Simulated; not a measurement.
Start of a relaxation of (CdSe)3/(CdTe)1 zinc blende (001) superlattice on CdSe (CdSe held in this type, which need not be the stable form):

```
CELL_PARAMETERS angstrom
      4.38166     0.00000     0.00000
      0.00000     4.38166     0.00000
      0.00000     0.00000    12.73728
ATOMIC_POSITIONS crystal
  Cd 0.00000 0.00000 0.00000
  Se 0.50000 0.00000 0.12159
  Cd 0.50000 0.50000 0.24318
  Se 0.00000 0.50000 0.36476
  Cd 0.00000 0.00000 0.48635
  Se 0.50000 0.00000 0.60794
  Cd 0.50000 0.50000 0.72953
  Te 0.00000 0.50000 0.86477
```

Computed with PBE (plane waves to 420 eV, PAW). No spin–orbit coupling. Its k-point mesh 6×6×2, Fermi–Dirac width 0.01 eV.

Held fixed: cell quantities a, b, angles; free forces relaxed under 0.02 eV/Å.

Q: What does it relax into, and how much energy is released?

A: The energy falls by 0.014 eV, and the end has space group P-4m2, which the start had and the run cannot lower.

```
CELL_PARAMETERS angstrom
      4.38166     0.00000     0.00000
      0.00000     4.38166     0.00000
      0.00000     0.00000    12.86670
ATOMIC_POSITIONS crystal
  Cd 0.00000 0.00000 0.00310
  Se 0.50000 0.00000 0.12397
  Cd 0.50000 0.50000 0.24451
  Se 0.00000 0.50000 0.36476
  Cd 0.00000 0.00000 0.48502
  Se 0.50000 0.00000 0.60556
  Cd 0.50000 0.50000 0.72643
  Te 0.00000 0.50000 0.86476
```
